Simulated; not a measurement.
ZnTe (I-4m2), PBEsol with spin-orbit coupling, rigid bands run with an electronic-structure code: Condition of this run: biaxial stress xx = yy = -1 GPa (compression positive) (the target of the relaxation). band gap 0.85 eV, N_c = 5.39e17 cm⁻³ and N_v = 5.21e18 cm⁻³ at 300 K, conductivity masses along x (a = (0.00, 3.08, 2.98) Å; b = (3.08, 0.00, 2.98) Å; c = (3.08, 3.08, 0.00) Å) of 0.0834 mₑ (electrons) and 0.479 mₑ (holes). Take k_BT = 0.02585 eV.

Problem. What thermal injection velocity √(2k_BT/πm) limits a ballistic channel along the direction named?

Solution. 1.86e7 cm/s for electrons and 7.77e6 cm/s for holes, a ratio of √(m_h/m_e) = 2.40, for dilute carriers.

Problem. Find the intrinsic carrier density and the intrinsic Fermi level.

Solution. n_i = √(N_c N_v) exp(−E_g/2k_BT) = 1.68e18 × exp(−16.44) = 1.2e11 cm⁻³. The level lies (k_BT/2) ln(N_v/N_c) = 29 meV from mid-gap (positive towards the conduction band). Each 0.1 eV added to the gap lowers n_i by a factor of 6.9.

Problem. What built-in voltage has an abrupt junction with N_A = 1e17 and N_D = 1e17 cm⁻³, all dopants ionised?

Solution. V_bi = E_g/e − (k_BT/e) ln(N_c N_v/(N_A N_D)) = 0.85 − 0.02585 × 5.64 = 0.70 V. It follows the computed gap one for one.

Rigid, parabolic bands with the computed gap; masses take one relaxation time for all states.
